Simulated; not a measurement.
Starting structure for H2O on the 1x1 (10-10) surface of wurtzite GaN (cut with top plane Ga + N), one in a 2x1 cell, started at the site 'top Ga #2'.

```
CELL_PARAMETERS angstrom
      6.43695     0.00000     0.00000
      0.00000     5.24310     0.00000
      0.00000     0.00000    28.50000
ATOMIC_POSITIONS crystal
  Ga 0.25000 0.02811 0.34683
  Ga 0.75000 0.02811 0.34683
  N  0.25000 0.37330 0.33765
  N  0.75000 0.37330 0.33765
  Ga 0.00000 0.49269 0.36591
  Ga 0.50000 0.49269 0.36591
  N  0.00000 0.86834 0.36879
  N  0.50000 0.86834 0.36879
  Ga 0.00000 0.00004 0.43656
  Ga 0.50000 0.00004 0.43656
  N  0.00000 0.37432 0.43473
  N  0.50000 0.37432 0.43473
  Ga 0.25000 0.49484 0.46645
  Ga 0.75000 0.49484 0.46645
  N  0.25000 0.87236 0.46737
  N  0.75000 0.87236 0.46737
  Ga 0.25000 0.99484 0.53355
  Ga 0.75000 0.99484 0.53355
  N  0.25000 0.37236 0.53263
  N  0.75000 0.37236 0.53263
  Ga 0.00000 0.50004 0.56344
  Ga 0.50000 0.50004 0.56344
  N  0.00000 0.87432 0.56527
  N  0.50000 0.87432 0.56527
  Ga 0.00000 0.99269 0.63409
  Ga 0.50000 0.99269 0.63409
  N  0.00000 0.36834 0.63121
  N  0.50000 0.36834 0.63121
  Ga 0.25000 0.52811 0.65317
  Ga 0.75000 0.52811 0.65317
  N  0.25000 0.87330 0.66235
  N  0.75000 0.87330 0.66235
  O  0.00000 0.99269 0.71639
  H  0.09321 0.13955 0.72165
  H  0.09321 0.84583 0.72165
```

These are PBE with D3(BJ) dispersion (plane waves to 420 eV, PAW) values and carry that method's errors.

Model: 35-atom slab, 9.3 Å thick at the start under the adsorbate (thin: gaps and levels are the slab's own), 3x4x1 mesh, Fermi-Dirac 0.01 eV, dipole correction, 16 atoms held, the rest relaxed; no symmetry held; no spin, no spin-orbit, no U. Held atoms (counted from 1): 1, 2, 3, 4, 5, 6, 7, 8, 9, 10, 11, 12, 13, 14, 15, 16.

Problem. Which atoms move most when this structure relaxes, how far, and what energy is gained?

Solution. the energy falls by 3.58 eV; the adsorbate came apart. At the end it is bonded to Ga + N. In D3-corrected PBE it is, or lies within 0.03 eV of, the lowest of the starts that converged. Moves over a fifth of the largest (Å, atoms counted from 1):

| atom | Δx | Δy | Δz |
|---|---|---|---|
| O33 | 1.47 | 1.85 | 0.13 |
| H34 | 1.35 | 1.56 | 0.67 |
| H35 | 1.00 | 0.52 | -0.81 |

Path of the relaxation:

```csv
step,E − E_final (eV)
1,3.584
5,2.186
9,1.812
13,1.343
17,0.847
21,0.023
27,0.001
32,0.000
```
